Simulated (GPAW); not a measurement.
GPAW run on AlGa3N4 (P-43m, 8 atoms in the cell): self-consistent single point.

Method: PBEsol, GPAW PAW datasets PBEsol (made by gpaw-setup) (plane waves; GPAW).

The change in words: lattice scaled by 0.98. Reference geometry:
```xyz
8
Lattice="4.4717 0.0000 0.0000 0.0000 4.4717 0.0000 0.0000 0.0000 4.4717" Properties=species:S:1:pos:R:3 pbc="T T T"
Al     0.0000     0.0000     0.0000
Ga     2.2358     2.2358     0.0000
Ga     0.0000     2.2358     2.2358
Ga     2.2358     0.0000     2.2358
N      3.3793     3.3793     1.0924
N      3.3793     1.0924     3.3793
N      1.0924     1.0924     1.0924
N      1.0924     3.3793     3.3793
```

Reference input (self-consistent single point, DFT PBEsol, plane waves, GPAW PAW datasets PBEsol (made by gpaw-setup)): mode = pw; ecut = 950 eV; xc = PBEsol; kpts = 6 6 6; mesh shift (steps) = 0 0 0; occupations.name = fermi-dirac; occupations.width = 0 eV; nbands = -8; convergence.density = 1e-05 e/electron; convergence.bands = -6; symmetry.symmorphic = false; symmetry.tolerance = 0.0005. This run's input differs from it in these lines:

```diff
@@ -5,5 +5,5 @@
 atoms = Atoms(['Al', 'Ga', 'Ga', 'Ga', 'N', 'N', 'N', 'N'],
-              cell=[[4.471690, 0.000000, 0.000000],
-                    [0.000000, 4.471690, 0.000000],
-                    [0.000000, 0.000000, 4.471690]],
+              cell=[[4.382256, 0.000000, 0.000000],
+                    [0.000000, 4.382256, 0.000000],
+                    [0.000000, 0.000000, 4.382256]],
               scaled_positions=[[0.000000, 0.000000, 0.000000],
```

Log, with long lists cut:

```
     iter     time        total  log10-change:
                         energy   eigst   dens
iter:   1 --:--:--   -61.892857   +0.18
iter:   2 --:--:--   -59.930745   -0.98  -0.57
iter:   3 --:--:--   -54.233390   -0.18  -0.62
iter:   4 --:--:--   -54.258648   -1.55  -1.09
iter:   5 --:--:--   -54.411988   -1.60  -1.15
iter:   6 --:--:--   -54.213110   -1.77  -1.48
iter:   7 --:--:--   -54.216286   -3.18  -2.16
iter:   8 --:--:--   -54.207088c  -2.85  -2.17
iter:   9 --:--:--   -54.207800c  -4.17  -2.73
iter:  10 --:--:--   -54.207406c  -4.11  -2.62
iter:  11 --:--:--   -54.206817c  -3.84  -2.74
iter:  12 --:--:--   -54.206809c  -5.35  -3.49
iter:  13 --:--:--   -54.206798c  -6.13  -3.55
iter:  14 --:--:--   -54.206796c  -6.44  -3.74
iter:  15 --:--:--   -54.206798c  -6.37  -3.84
iter:  16 --:--:--   -54.206799c  -7.06  -3.82
iter:  17 --:--:--   -54.206796c  -6.13  -3.80
iter:  18 --:--:--   -54.206796c  -7.92c -4.27
iter:  19 --:--:--   -54.206796c  -7.78c -4.35
iter:  20 --:--:--   -54.206797c  -6.65  -4.38
iter:  21 --:--:--   -54.206796c  -7.94c -4.12
iter:  22 --:--:--   -54.206796c  -8.25c -4.28
iter:  23 --:--:--   -54.206795c  -7.63c -4.41
iter:  24 --:--:--   -54.206795c  -8.37c -5.14c
Converged after 24 iterations.

Dipole moment: (0.000000, 0.000000, -0.000000) |e|*Ang

Energy contributions relative to reference atoms: (reference = -171027.314266)

Kinetic:       +159.940707
Potential:     -139.277651
External:        +0.000000
XC:             -75.527223
Entropy (-ST):   +0.000000
Local:           +0.657371
SIC:             +0.000000
--------------------------
Free energy:    -54.206795
Extrapolated:   -54.206795

Showing only first 2 kpts
 Kpt  Band  Eigenvalues  Occupancy
  0    14      6.82524    2.00000
  0    15      6.82524    2.00000
  0    16      9.64613    0.00000
  0    17     10.24312    0.00000

  1    14      6.62699    2.00000
  1    15      6.62699    2.00000
  1    16     10.29858    0.00000
  1    17     10.63986    0.00000

Fermi level: 8.23568

Gap: 2.821 eV
Transition (v -> c):
   [... lines left out ...]
  2 Ga    0.00000    0.00000    0.00000
  3 Ga    0.00000    0.00000    0.00000
  4 N     0.25883    0.25883   -0.25883
  5 N     0.25883   -0.25883    0.25883
  6 N    -0.25883   -0.25883   -0.25883
  7 N    -0.25883    0.25883    0.25883

Stress tensor:
    -0.137560     0.000000     0.000000
     0.000000    -0.137560    -0.000000
     0.000000    -0.000000    -0.137560
Stress (GPa, Voigt): [-22.0396 -22.0396 -22.0396  -0.       0.       0.    ]
```

The run converged in 24 iterations. GPAW prints stress with tension positive. Against the reference run the free energy rises by 56.6 meV/atom, the largest force goes from 0.299 to 0.448 eV/Å and the gap on the mesh goes from 2.381 to 2.821 eV.

The Ga dataset has 3 valence electrons and freezes the 3d shell in the core, which can shift the stress, the equilibrium volume and the gap. The reference cell is itself under a pressure of 6.2 GPa at this level, so the energy rise isn't counted from the equilibrium volume.

The starting cell comes from a database of computed structures (which also holds hypothetical and non-ambient phases and stackings), without a prior relaxation at this level. For this run, on top of that: lattice scaled by 0.98.

Cost on one core of a shared machine: roughly 40 s.
